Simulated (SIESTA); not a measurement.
```xyz
3
Lattice="0.0000 3.0000 3.0000 3.0000 0.0000 3.0000 3.0000 3.0000 0.0000" Properties=species:S:1:pos:R:3 pbc="T T T"
Al     1.4673     1.5007     1.5087
Al     4.4924     4.5117     4.4916
Au     0.0403    -0.0123    -0.0003
```

Method of the run: GGA PBE, numerical atomic orbitals DZP, PseudoDojo PBE standard norm-conserving potentials (rewritten from UPF to PSML) (SIESTA 5.4.2).

The set-up and first iterations of a SIESTA log for AuAl₂ (P1, 3 atoms in the cell):

```
reinit: Reading from file input.fdf

reinit: System Name: AuAl2
reinit: System Label: aual2

coor:   Atomic-coordinates input format  =     Cartesian coordinates
coor:                                            (in Bohr units)

siesta: Atomic coordinates (Bohr) and species
siesta:      2.77282   2.83586   2.85103  1        1
siesta:      8.48945   8.52580   8.48788  1        2
siesta:      0.07608  -0.02331  -0.00055  2        3

siesta: System type = bulk

initatomlists: Number of atoms, orbitals, and projectors:      3    45    61

siesta: ******************** Simulation parameters ****************************
redata: Spin configuration                          = none
redata: Time-Reversal Symmetry                      = T
redata: Number of Atomic Species                    =        2
redata: Mesh Cutoff                                 =   400.0000 Ry
redata: Net charge of the system                    =     0.0000 |e|
   [... lines left out ...]
diag: Parallel block-size                           = 46
diag: Parallel distribution                         =     1 x     1
diag: Used triangular part                          = Lower
diag: Absolute tolerance                            =  0.100E-15
diag: Orthogonalization factor                      =  0.100E-05
diag: Memory factor                                 =  1.0000

                        Single-point calculation

outcell: Unit cell vectors (Ang):
        0.000000    3.000000    3.000000
        3.000000    0.000000    3.000000
        3.000000    3.000000    0.000000

outcell: Cell vector modules (Ang)   :    4.242641    4.242641    4.242641
outcell: Cell angles (23,13,12) (deg):     60.0000     60.0000     60.0000
outcell: Cell volume (Ang**3)        :     54.0000
Gamma-point calculation with interaction between periodic images
Gamma-point calculation with interaction between periodic images
Some features might not work optimally:
Some features might not work optimally:
e.g. DM initialization from atomic data
e.g. DM initialization from atomic data
new_DM -- step:     1
Initializing Density Matrix...

Attempting to read DM from file... Failed...
DM filled with atomic data:

InitMesh: MESH = 48 x 48 x 48 = 110592
InitMesh: Mesh cutoff (required, used) =   400.000   530.644 Ry

stepf: Methfessel-Paxton step function
       Using Hermite-Gauss polynomials of order  0
        iscf     Eharris(eV)        E_KS(eV)     FreeEng(eV)     dDmax    Ef(eV) dHmax(eV)
   scf:    1    -4029.782218    -4116.765712    -4116.922573  5.475555 -0.689300 28.247297
   scf:    2    -4133.502794    -4136.757867    -4136.902933  5.177976 -1.182958  3.758560
   scf:    3    -4136.430648    -4137.660886    -4137.822015  4.799157 -1.127361  2.792441
   scf:    4    -4137.951996    -4137.889626    -4138.074542  0.801976 -1.157560  0.463738
   scf:    5    -4137.867154    -4137.892132    -4138.080729  0.330565 -1.160017  0.234106
```

Problem. How does the run end?

Solution. The run ended unconverged after 150 iterations. It gives no final result for the task that was set. The log goes on:

```
   [... 141 lines left out ...]
   scf:  147    -4137.907029    -4137.907026    -4138.089103  0.000758 -1.154820  0.000228
   scf:  148    -4137.907020    -4137.907023    -4138.089103  0.000758 -1.154819  0.000228
   scf:  149    -4137.907029    -4137.907026    -4138.089103  0.000758 -1.154820  0.000228
   scf:  150    -4137.907020    -4137.907023    -4138.089103  0.000758 -1.154819  0.000228
SCF_NOT_CONV: SCF did not converge in maximum number of steps (required).
SCF_NOT_CONV: SCF did not converge in maximum number of steps (required).
Geom step, scf iteration, dDmax, dHmax:    0   150      0.000758     0.000017
Geom step, scf iteration, dDmax, dHmax:    0   150      0.000758     0.000017

ABNORMAL_TERMINATION
ABNORMAL_TERMINATION
Stopping Program from Node:    0
Stopping Program from Node:    0
```

The starting cell has typed, rounded lattice constants, without a prior relaxation at this level. Its atoms were displaced at random from the sites of space group no. 225. Values carry the incompleteness of an atom-centred basis.

The run was DFT, GGA PBE, numerical atomic orbitals DZP, PseudoDojo PBE standard norm-conserving potentials (rewritten from UPF to PSML). Main settings of its input:

| key | value |
|---|---|
| XC.functional | GGA |
| XC.authors | PBE |
| potentials | PseudoDojo PBE standard |
| PAO.BasisSize | DZP |
| PAO.EnergyShift | 0.005 Ry |
| MeshCutoff | 400 Ry |
| kgrid.MonkhorstPack | 1 1 1 |
| OccupationFunction | MP |
| OccupationMPOrder | 0 |
| ElectronicTemperature | 100 meV |
| MaxSCFIterations | 150 |
| SCF.Mixer.Method | Broyden |
